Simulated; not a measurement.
Subject: the energy of configuration A over configuration B. The value is E(A) − E(B).

Cell A: a slab of SnO2 (rutile, P4₂/mnm) cut along (110), 56 atoms, rectangular cell of 9.69 × 6.78 Å (65.7 Å²), symmetry Pmm2 within 0.02 Å, 11.4 Å thick under 14 Å of vacuum, in-plane vectors held at the crystal's; planes from bottom to top: O3 | Sn6O6 | O3 × 2 | Sn6O6 | O3 × 2 | Sn6O6 | O3 | H2; added, foreign or displaced atoms, above the top plane: an intact H2 molecule, lying flat, with no bond to the solid, its nearest Sn at 3.56 Å; spin state with PBE: run without spin, k-point mesh 3×3×1.
```
CELL_PARAMETERS angstrom
      9.69020     0.00000     0.00000
      0.00000     6.77896     0.00000
      0.00000     0.00000    25.79831
ATOMIC_POSITIONS crystal
  Sn 0.16667 0.25000 0.35316
  Sn 0.00001 0.75000 0.36142
  O  0.16667 0.56473 0.35155
  O  0.16667 0.93527 0.35155
  O  0.00001 0.25000 0.30696
  O  0.00001 0.25000 0.40976
  Sn 0.16667 0.75000 0.49028
  Sn 0.99999 0.25000 0.49023
  O  0.16667 0.05178 0.49024
  O  0.16667 0.44822 0.49024
  O  0.00003 0.75000 0.43934
  O  0.99989 0.75000 0.54109
  Sn 0.16667 0.25000 0.62731
  Sn 0.00006 0.75000 0.61900
  O  0.16667 0.56458 0.62855
  O  0.16667 0.93542 0.62855
  O  0.99989 0.25000 0.57071
  O  0.99997 0.25000 0.67352
  Sn 0.50000 0.25000 0.35314
  Sn 0.33332 0.75000 0.36142
  O  0.49999 0.56473 0.35156
  O  0.49999 0.93527 0.35156
  O  0.33332 0.25000 0.30696
  O  0.33332 0.25000 0.40976
  Sn 0.50000 0.75000 0.49018
  Sn 0.33334 0.25000 0.49023
  O  0.50002 0.05178 0.49021
  O  0.50002 0.44822 0.49021
  O  0.33331 0.75000 0.43934
  O  0.33344 0.75000 0.54109
  Sn 0.49998 0.25000 0.62729
  Sn 0.33328 0.75000 0.61900
  O  0.49998 0.56479 0.62895
  O  0.49998 0.93521 0.62895
  O  0.33344 0.25000 0.57071
  O  0.33336 0.25000 0.67352
  Sn 0.83333 0.25000 0.35314
  Sn 0.66667 0.75000 0.36139
  O  0.83335 0.56473 0.35156
  O  0.83335 0.93527 0.35156
  O  0.66667 0.25000 0.30694
  O  0.66667 0.25000 0.40974
  Sn 0.83334 0.75000 0.49018
  Sn 0.66667 0.25000 0.49020
  O  0.83331 0.05178 0.49021
  O  0.83331 0.44822 0.49021
  O  0.66667 0.75000 0.43931
  O  0.66667 0.75000 0.54110
  Sn 0.83335 0.25000 0.62729
  Sn 0.66667 0.75000 0.61900
  O  0.83335 0.56479 0.62895
  O  0.83335 0.93521 0.62895
  O  0.66667 0.25000 0.57070
  O  0.66667 0.25000 0.67349
  H  0.12793 0.75000 0.74849
  H  0.20540 0.75000 0.74849
```

Cell B: a slab of SnO2 (rutile, P4₂/mnm) cut along (110), 56 atoms, rectangular cell of 9.69 × 6.78 Å (65.7 Å²), symmetry Pmm2 within 0.02 Å, 10.7 Å thick under 15 Å of vacuum, in-plane vectors held at the crystal's; planes from bottom to top: O3 | Sn6O6 | O3 × 2 | Sn6O6 | O3 × 2 | Sn6O6 | O3 | H2, its two faces unlike (dipole correction applied); added, foreign or displaced atoms, above the top plane: an intact H2 molecule, lying flat, with no bond to the solid, its nearest contact H···Sn 2.64 Å; spin state with PBE: run without spin, k-point mesh 3×3×1.
```
CELL_PARAMETERS angstrom
      9.69020     0.00000     0.00000
      0.00000     6.77896     0.00000
      0.00000     0.00000    26.16941
ATOMIC_POSITIONS crystal
  Sn 0.16667 0.25000 0.34959
  Sn 0.00007 0.75000 0.35773
  O  0.16673 0.56470 0.34801
  O  0.16673 0.93530 0.34801
  O  0.99997 0.25000 0.30407
  O  0.00006 0.25000 0.40541
  Sn 0.16692 0.75000 0.48493
  Sn 0.99999 0.25000 0.48472
  O  0.16667 0.05171 0.48479
  O  0.16667 0.44829 0.48479
  O  0.00039 0.75000 0.43452
  O  0.99965 0.75000 0.53473
  Sn 0.16658 0.25000 0.61971
  Sn 0.99988 0.75000 0.61141
  O  0.16621 0.56463 0.62132
  O  0.16621 0.93537 0.62132
  O  0.99982 0.25000 0.56406
  O  0.00011 0.25000 0.66547
  Sn 0.50000 0.25000 0.34959
  Sn 0.33333 0.75000 0.35784
  O  0.49994 0.56470 0.34801
  O  0.49994 0.93530 0.34801
  O  0.33333 0.25000 0.30406
  O  0.33333 0.25000 0.40542
  Sn 0.49975 0.75000 0.48493
  Sn 0.33333 0.25000 0.48472
  O  0.50000 0.05171 0.48479
  O  0.50000 0.44829 0.48479
  O  0.33333 0.75000 0.43467
  O  0.33333 0.75000 0.53528
  Sn 0.50009 0.25000 0.61971
  Sn 0.33333 0.75000 0.61242
  O  0.50045 0.56463 0.62132
  O  0.50045 0.93537 0.62132
  O  0.33333 0.25000 0.56404
  O  0.33333 0.25000 0.66532
  Sn 0.83333 0.25000 0.34961
  Sn 0.66660 0.75000 0.35773
  O  0.83333 0.56473 0.34807
  O  0.83333 0.93527 0.34807
  O  0.66669 0.25000 0.30407
  O  0.66660 0.25000 0.40541
  Sn 0.83333 0.75000 0.48442
  Sn 0.66668 0.25000 0.48472
  O  0.83333 0.05171 0.48466
  O  0.83333 0.44829 0.48466
  O  0.66628 0.75000 0.43452
  O  0.66702 0.75000 0.53473
  Sn 0.83333 0.25000 0.61995
  Sn 0.66678 0.75000 0.61141
  O  0.83333 0.56473 0.62146
  O  0.83333 0.93527 0.62146
  O  0.66684 0.25000 0.56406
  O  0.66656 0.25000 0.66547
  H  0.29427 0.75000 0.71244
  H  0.37240 0.75000 0.71244
```

All numbers come from an electronic-structure code, plane waves with PAW, the program's default PAW set, cutoff 420 eV, 500 eV for r2SCAN. The structures are at rest with PBE+D3(BJ), within the held lattices; other levels are single points on them. HSE06 runs on coarser k-point meshes, mended by the PBE difference between the two meshes. Neutral cells; Fermi-Dirac smearing of at most 0.05 eV in the solids, energies taken to zero width. The lattices are those relaxed with PBE+D3(BJ), so at other levels the solids can be strained, which adds to the spread. Larger cells are relaxed from a start prepared with the learned potential CHGNet, on a coarser mesh till forces fall under 0.03 eV/Å, which some starts already meet. A dispersion term (D3(BJ), or D4 for r2SCAN) was computed beside these levels and is taken off wherever the name lacks it. The PAW files were made for PBE and serve at the other functionals too. Space groups of crystals are read within 0.01 Å. Nuclei at rest; no vibrational terms. No structure search was made; lower ones may exist. The runs are scalar-relativistic, without spin-orbit coupling. Values are for these cell sizes. Cell A has symmetry Pmm2 within 0.02 Å and got no random move, so less symmetric positions, which may lie lower, weren't tried. Cell B has symmetry Pmm2 within 0.02 Å and got no random move, so less symmetric positions, which may lie lower, weren't tried.

### Question
Give the value at the level PBE+D3(BJ).

### Answer
0.09 eV for A less B, so B lies lower.

### Question
What do the other levels give, and how wide is the spread?

### Answer
| Functional | value (eV) | less PBE+D3(BJ) |
|---|---|---|
| PBE | 0.06 | -0.03 |
| r2SCAN | 0.11 | 0.02 |
| r2SCAN+D4 | 0.12 | 0.03 |
| HSE06 | 0.09 | 0.00 |

The levels shown span 0.06 eV, from PBE (0.06) to r2SCAN+D4 (0.12).
